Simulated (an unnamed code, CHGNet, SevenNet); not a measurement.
# C axis length of LaAlO3 (model structure, started from the R-3c-perovskite type, R-3c, No. 167, 10 atoms in the cell) at several levels of theory

No measured value is used here.

```csv
level (code),value (Å)
CHGNet 0.3.0,13.193
CHGNet-r²SCAN,13.091
SevenNet-l3i5,13.182
LDA (unnamed code),…
PBE (unnamed code),13.192
PBEsol (unnamed code),…
PBE-D3(BJ) (unnamed code),13.099
r²SCAN (unnamed code),13.107
r²SCAN+rVV10 (unnamed code),…
```

**Question.** What belongs in the gaps?

**Answer.** 
- LDA (unnamed code), value (Å): 12.934
- PBEsol (unnamed code), value (Å): 13.048
- r²SCAN+rVV10 (unnamed code), value (Å): 13.074

Cutoffs differ between the levels. The unnamed code's density-functional and Hartree–Fock values are scalar-relativistic unless marked +SOC, with PAW data made under PBE.

Machine-learned potentials (CHGNet 0.3.0, CHGNet-r²SCAN, SevenNet-l3i5) are trained on DFT data: a solid inside that data is no test of them.

A model structure was made by putting elements into a prototype or built by hand; here it ended with the formula and space group of a phase in our tables.
